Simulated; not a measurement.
The reference is Ge in the diamond structure (space group Fd-3m, No. 227).

```
Ge
1.0
    0.00000     2.88084     2.88084
    2.88084     0.00000     2.88084
    2.88084     2.88084     0.00000
Ge
2
Cartesian
  0.00000   0.00000   0.00000
  1.44042   1.44042   1.44042
```

Cartesian axes are those of the cell as printed.

Computed with plane-wave PAW DFT at the PBE level (unnamed code 420 eV), scalar-relativistic without spin-orbit coupling.

Strains are applied to the cell and any free atomic positions relax; under biaxial strain the out-of-plane vector relaxes too.

One change was made to it. Results:

The volume per atom drops by 0.31 Å³ (23.91 Å³ → 23.60 Å³); the pressure (mean of the normal stresses, compression positive) goes from zero to 0.8 GPa; the energy increases by 1.7 meV/atom.

Problem. What was done to the base?
(A) biaxial strain +2.50 %, plane normal [001], relaxed out of plane
(B) biaxial strain −3.00 %, plane normal [001], relaxed out of plane
(C) biaxial strain −1.00 %, plane normal [001], relaxed out of plane
(D) biaxial strain −2.50 %, plane normal [001], relaxed out of plane

Solution. C, biaxial strain −1.00 %, plane normal [001], relaxed out of plane. For comparison, the energy relative to the base in the other runs: biaxial strain −3.00 %, plane normal [001], relaxed out of plane gives +17 meV/atom; biaxial strain −2.50 %, plane normal [001], relaxed out of plane gives +11 meV/atom; biaxial strain +2.50 %, plane normal [001], relaxed out of plane gives +9.9 meV/atom.

No phonon test of stability was made.
